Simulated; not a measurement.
# Effect of biaxial strain −1.00 %, plane normal [001], relaxed out of plane on Mg2Sn

Start from Mg2Sn (space group Fm-3m, No. 225; a = 6.7471 Å; relaxed with 0.1 eV smearing). Axes: x, y, z lie along the cube axes.

It is then changed as follows: biaxial strain −1.00 %, plane normal [001], relaxed out of plane (Cartesian); in-plane vectors clamped, the third vector and the atoms free.

Computed with plane-wave PAW DFT at the PBEsol level (unnamed code 420 eV), no spin-orbit coupling. k-mesh 15×15×15 (Γ-centred); smearing 0.1 eV (Fermi–Dirac).

Volume per atom: 25.27 Å³ (base 25.60 Å³)
Space group: I4/mmm (No. 139) (base Fm-3m (No. 225))
Shortest interatomic distance: 290.9 pm (base 292.2 pm)
Energy relative to the base (free energy F): +1.4 meV/atom
Pressure (mean of the normal stresses, compression positive): 0.6 GPa (base 0.0 GPa)
Band gap: zero (base zero)
Out-of-plane strain: +0.72 %
Ratio −ε⊥/ε∥: 0.72
Mean in-plane stress (compression positive): +0.9 GPa

Whether these cells are dynamically stable was not tested.
